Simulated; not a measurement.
Cost and result by functional for the adsorption energy of N on the 1x1 (111) surface of fcc Pt, one in a 2x2 cell, started at the site 'hollow Pt-Pt-Pt over Pt at depth 4.6 Å', in the program (plane waves, PAW). Single points on the PBE structure, on one kind of machine; costs are rough ratios of the slab run's core time (references not counted) to the cheapest single point. r2SCAN's cost holds its higher cutoff (500 against 420 eV). Differences are taken against r2SCAN for comparison alone: no measured value is at hand, so the table doesn't rank accuracy.

Model: 17-atom slab, 6.9 Å thick at the start under the adsorbate (thin: gaps and levels are the slab's own), 6x6x1 mesh, Fermi-Dirac 0.1 eV, dipole correction, 8 atoms held, the rest relaxed; start symmetry kept, larger cells not searched; no spin, no spin-orbit, no U, no dispersion correction. At the end it is bonded to 3 Pt. In PBE it is, or lies within 0.03 eV of, the lowest of the starts that converged. These notes are the PBE run's. Adsorption energies are against ½ N2(g). A negative adsorption energy means that the adsorbate is more stable on the surface than in its reference.

```tsv
functional	relative cost	adsorption energy (eV)	less r2SCAN (eV)
RPBE	1	0.68	0.42
r2SCAN	2	0.25	0.00
PBE (the relaxed run's value)	–	0.41	0.16
```

The values span 0.42 eV, while the single points' costs differ by a factor of roughly 2. Differences are of unrounded values.

The program is a code for electronic structure.
